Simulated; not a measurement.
We consider MgTe (P6₃/mmc, No. 194, 4 atoms in the cell; start mp-1017510; a measured phase of this formula has another space group), described by PBEsol (PAW).

Run with plane-wave cutoff 520 eV, 12×12×6 k mesh (along the axes of the cell as run), Fermi–Dirac smearing 0.01 eV, scalar-relativistic PAW data made under PBE.

Cell (relaxed at this level):

```
MgTe
1.0
    4.17856     0.00000     0.00000
   -2.08928     3.61874     0.00000
    0.00000     0.00000     6.81596
Mg Te
2 2
Direct
  0.00000   0.00000   0.50000
  0.00000   0.00000   0.00000
  0.33333   0.66667   0.25000
  0.66667   0.33333   0.75000
```

Problem. Estimate the band gap and bulk modulus B0 that the calculation returns.

Solution. 
- band gap: 0.84 eV (on the SCF k mesh)
- bulk modulus B0: 49.9 GPa

Note: the relaxation could not lower the start's symmetry, so the cell can be a saddle point above a distorted one; the bulk modulus is −V dP/dV from two relaxed cells at ±2 % in volume.

Spin–orbit coupling is not included; with these elements it can move the gap by several tenths of an eV or more.

Static lattice: no zero-point or thermal effects.

It cost around 50 core-seconds (rough) of CPU time.

A start named mp-… is a Materials Project structure, which need not be a measured phase.
